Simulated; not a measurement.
## CdSe with two functionals, biaxial strain +0.71 %, plane normal [110], relaxed out of plane

The parent structure is CdSe in the zinc blende structure (space group F-43m, No. 216; a = 6.196 Å). Axes: x, y, z lie along the cube axes.

(Cell as relaxed with PBE.)

Levels (PAW, earlier PAW set): PBE (420 eV, no SOC); r2SCAN (500 eV, no SOC).

Each level relaxes its own structure.

| base | PBE | r2SCAN |
|---|---|---|
| volume per atom | 29.74 Å³ | 28.84 Å³ |
| lattice parameter a | 6.196 Å | 6.133 Å |
| band gap | 0.49 eV | 1.03 eV |

One thing is altered: biaxial strain +0.71 %, plane normal [110], relaxed out of plane (Cartesian); in-plane vectors clamped, the third vector and the atoms free.

```tsv
quantity	PBE	r2SCAN
shortest interatomic distance	2.687 Å	2.660 Å
gap character	direct at Γ	direct at Γ
energy relative to the base (free energy F)	+0.7 meV/atom	+0.7 meV/atom
```

PBE's shortest interatomic distance lies 0.027 Å above r2SCAN's (1.0 %); the two agree on the gap character and energy relative to the base. Neither level is exact; r2SCAN is the comparison here, not a measurement.

A biaxial case was relaxed in a doubled cell and then solved in the primitive one. Stability against distortions was not tested. Labels are those of the standard path for the cell's own space group.
